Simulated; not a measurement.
The parent structure is RbBr in the rock salt structure (space group Fm-3m, No. 225; a = 7.018 Å). Axes: x, y, z lie along the cube axes.

Computed with an electronic-structure code, PBE, PAW, cutoff 420 eV, no SOC.

Before the change:

Pressure: 0.00 GPa
Valley order: Γ 4.19 eV; X along ⟨100⟩ 5.67 eV
Valence-band top at Γ: 0.00, 0.00, 0.00 eV

It is then changed as follows: compressive biaxial strain of 2.00 % in the plane normal to [001], as in epitaxy on a mismatched substrate; the out-of-plane cell vector and the atoms relax.

Question: What happens to the pressure, valley order, valence-band top at Γ, energy relative to the base and out-of-plane strain?

Answer: The pressure (mean of the normal stresses, compression positive) goes from zero to 0.47 GPa; the valley order (the lowest conduction-band minima on the path, energy above the VBM, named in the base's zone) changes from Γ 4.19 eV; X along ⟨100⟩ 5.67 eV to Γ 4.26 eV; X along [100] 5.63 eV; X along [001] 5.66 eV; the valence-band top at Γ (three highest levels, from the VBM) goes from 0.00, 0.00, 0.00 eV to 0.00, 0.00, -0.02 eV; the energy rises by 3.5 meV/atom; the out-of-plane strain comes out as +0.65 %.

The levels and masses belong to the bands next to the band gap. Stability against distortions was not tested.
